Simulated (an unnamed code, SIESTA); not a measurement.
A SIESTA input for a self-consistent single point of BiO (R3m, 2 atoms in the cell) (DFT, GGA PBEsol with spin-orbit coupling, numerical atomic orbitals TZP, PseudoDojo PBEsol fully relativistic norm-conserving potentials (rewritten from UPF to PSML)):

```
# files in the folder: Bi.psml O.psml (PseudoDojo PBEsol fully relativistic)
SystemName  BiO
SystemLabel bio

NumberOfAtoms                2
NumberOfSpecies              2
%block ChemicalSpeciesLabel
  1 83 Bi
  2 8 O
%endblock ChemicalSpeciesLabel
LatticeConstant              3.883522 Ang
%block LatticeVectors
     0.514970689    0.297318517    0.803994415
    -0.514970689    0.297318517    0.803994415
     0.000000000   -0.594637033    0.803994415
%endblock LatticeVectors
AtomicCoordinatesFormat      ScaledCartesian
%block AtomicCoordinatesAndAtomicSpecies
    -0.000000000   -0.000000000    0.017535118  1
    -0.000000000   -0.000000000    0.645736155  2
%endblock AtomicCoordinatesAndAtomicSpecies

XC.functional                GGA
XC.authors                   PBEsol
PAO.BasisSize                TZP
PAO.EnergyShift              0.01 Ry
MeshCutoff                   400 Ry
%block kgrid.MonkhorstPack
   10   0   0  0.0
    0  10   0  0.0
    0   0  10  0.0
%endblock kgrid.MonkhorstPack
OccupationFunction           FD
ElectronicTemperature        1160.45 K
Spin                         spin-orbit
%block DM.InitSpin
  1 0.00 0.00 0.00
  2 0.00 0.00 0.00
%endblock DM.InitSpin

MaxSCFIterations             150
SCF.Mixer.Method             Pulay
SCF.Mixer.Weight             0.2
SCF.Mixer.History            6
SCF.DM.Tolerance             1.0E-04
Diag.ParallelOverK           true
WriteForces                  true
```

Give the unnamed-code input for the same structure, mesh, smearing and functional.

One input that does it (others would too):

Unnamed-code input:
```yaml
crystal:
  lattice:
    - [1.99990000, 1.15464300, 3.12233000]
    - [-1.99990000, 1.15464300, 3.12233000]
    - [0.00000000, -2.30928600, 3.12233000]
  atoms:
    - { symbol: Bi, position: [0.00727000, 0.00727000, 0.00727000] }
    - { symbol: O, position: [0.26772000, 0.26772000, 0.26772000] }
basis:
  ecutwfc: 420.0 eV
kpoints:
  mp_grid: { grid: [10, 10, 10] }
hamiltonian:
  xc: pbesol
  pseudopotentials: { paw: { folder: ./paw }, kind: paw_fr }
magnetization:
  noncollinear: true
  spin_orbit: true
scf:
  occupations: { method: fermi_dirac, width: 0.1 eV }
output:
  forces: true
  eigenvalues: true
  stress: true
```

Basis settings and potentials, where a program has them, do not carry over. This input uses DFT, PBEsol with spin-orbit coupling, plane waves, PAW files made with PBE. Both were run: largest force 0.014 eV/Å in SIESTA and 0.007 in the unnamed code. Both runs started without moments, and the unnamed code then keeps the magnetisation at zero, so they do not test whether a magnetic state lies lower.

On the unnamed code: the starting cell comes from a database of computed structures (which also holds hypothetical and non-ambient phases and stackings), without a prior relaxation at this level.

On SIESTA: the starting cell comes from a database of computed structures (which also holds hypothetical and non-ambient phases and stackings), without a prior relaxation at this level. Values carry the incompleteness of an atom-centred basis.
